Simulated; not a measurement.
Unnamed-code run on MnO (R3m, 4 atoms in the cell): self-consistent single point.

Method of the run: PBE+U (plane waves, PAW; the unnamed code).

The change in words: lattice scaled by 0.98; kpoints.mp_grid.grid: 9 9 9 → 6 6 6. Reference geometry:
```
MnO
1.0
    4.41780     2.20890     2.20890
    2.20890     4.41780     2.20890
    2.20890     2.20890     4.41780
Mn O
2 2
Direct
  0.00327   0.00327   0.00327
  0.50000   0.50000   0.50000
  0.25000   0.25000   0.25000
  0.75000   0.75000   0.75000
```
Moments meant for the start (each program seeds them in its own way; μB, in the order of the atoms Mn Mn O O): 5.0 -5.0 0.0 0.0.

Reference input (self-consistent single point, DFT, PBE+U, plane waves, default PAW files): basis.ecutwfc = 420 eV; kpoints.mp_grid.grid = 9 9 9; hamiltonian.xc = pbe; hamiltonian.pseudopotentials = {kind: paw} (the program's default PAW files); hamiltonian.hubbard.sites = [{species: Mn, l: d, u_eff: 3.9}] eV; magnetization.spin_polarized = true; scf.occupations.method = fermi_dirac; scf.occupations.width = 0.01 eV. This run's input differs from it in these lines:

Unnamed-code input:
```diff
@@ -2,5 +2,5 @@
   lattice:
-    - [4.417800, 2.208900, 2.208900]
-    - [2.208900, 4.417800, 2.208900]
-    - [2.208900, 2.208900, 4.417800]
+    - [4.329444, 2.164722, 2.164722]
+    - [2.164722, 4.329444, 2.164722]
+    - [2.164722, 2.164722, 4.329444]
   atoms:
@@ -13,3 +13,3 @@
 kpoints:
-  mp_grid: { grid: [9, 9, 9] }
+  mp_grid: { grid: [6, 6, 6] }
 hamiltonian:
```

The program printed (abridged):

```
SCF iter   1: F=—  HF=-8932.355510 eV  |F-HF|=—  |Δ(HF+E_count)|=         —  Δρ=8.98e-2 (↑8.98e-2 ↓8.97e-2)  dr2=9.98e0  dr2_m=1.03e-1  M=0.000 μB ∫|m|=9.071 μB  β_m=1.00  ethr=3.10e-3  ⟨swp⟩=4.3  Hψ=7214  notcnv=0  defer=1
all-band conjugate gradients solve this SCF's bands
preconditioner: auto → none
   [... lines left out ...]
SCF iter  10: F=—  HF=-8930.908840 eV  |F-HF|=—  |Δ(HF+E_count)|=   4.26e-6  Δρ=4.47e-5 (↑4.47e-5 ↓4.41e-5)  dr2=1.49e-6  dr2_m=3.58e-7  M=0.000 μB ∫|m|=9.351 μB  β_m=0.43  ethr=4.11e-8  ⟨swp⟩=2.0  Hψ=2492  notcnv=0  defer=290
SCF iter  11: F=-8930.908840 eV  HF=-8930.908840 eV  |F-HF|=3.97e-9  |Δ(HF+E_count)|=   2.59e-7  Δρ=8.62e-6 (↑8.62e-6 ↓8.33e-6)  dr2=1.94e-8  dr2_m=2.04e-8  M=0.000 μB ∫|m|=9.351 μB  ethr=2.38e-10  ⟨swp⟩=8.2  Hψ=10186  notcnv=0
SCF 1 converged in 11 iterations: F = -8930.908840 eV  dr2 = 1.94e-8
Magnetization: 0.0000 μB (21.0000 up, 21.0000 down)
Absolute magnetization: 9.3528 μB (∫|ρ↑−ρ↓|, with the PAW one-centre terms)
Spin contamination: 4.9013 ħ² per cell (⟨S²⟩ above its minimum at these occupations)
Per-site moments (μB) at R_I (Å): [(4.131054874563708, 0.8814332794627591), (-4.156839379701114, 0.8929478249999997), (-0.005410409978686438, 0.8929478249999999), (0.00543185244421689, 0.8814332794627591)]
Free energy (F): -8930.908840 eV
Internal energy: -8930.908840 eV  (E = F + TS)
E sigma→0 (E₀):  -8930.908840 eV
Fermi energy:    14.420840 eV
--- Forces (eV/Å), atoms counted from 1 ---
  atom   1  Mn    -0.37448796    -0.37448796    -0.37448796
  atom   2  Mn     0.20857259     0.20857259     0.20857259
   [... lines left out ...]
--- Stress (GPa, compression-positive) ---
       22.502295      -1.558624      -1.558624
       -1.558624      22.502295      -1.558624
       -1.558624      -1.558624      22.502295
  P = ⅓ Tr σ = 22.5023 GPa (225.023 kbar)
  The stress holds the Pulay correction. Without it, at fixed plane waves, as pw.x and ABINIT print it: P = 21.8557 GPa
Occupation matrices written to occupation_matrices
```

The run converged in 11 iterations. 

The starting cell has typed, rounded lattice constants, without a prior relaxation at this level. Its lattice was rescaled by up to half a per cent. One atom was moved a little off its site on purpose. For this run, on top of that: lattice scaled by 0.98. The magnetic order is the one reached from the typed start; others were not searched systematically. With U or open f shells several self-consistent states can exist. With a pressure of about 23 GPa the cell is away from its equilibrium volume at this level. The unnamed code's pressure includes its estimate of the finite-basis (Pulay) stress. Without the estimate this run gives 21.86 GPa.

These are the values that this program gave, and no reference: magnets with a U can end in a higher state.
